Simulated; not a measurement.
# Fluorite HgF2

The numbers are results of r²SCAN+rVV10 (PAW), not measurements.

Settings: plane-wave cutoff 500 eV, 12×12×12 k mesh, Fermi–Dirac smearing 0.05 eV, scalar-relativistic PAW data made under PBE.

Cell: relaxed at this level.

- volume per atom: 14.02 Å³/atom
- lattice constant a: 5.521 Å
- band gap: 1.44 eV (on the SCF k mesh)

Spin–orbit coupling is not included.

Computed values are for the static lattice.

Computing time: very roughly 28 core-seconds.

The program is a code for electronic structure.
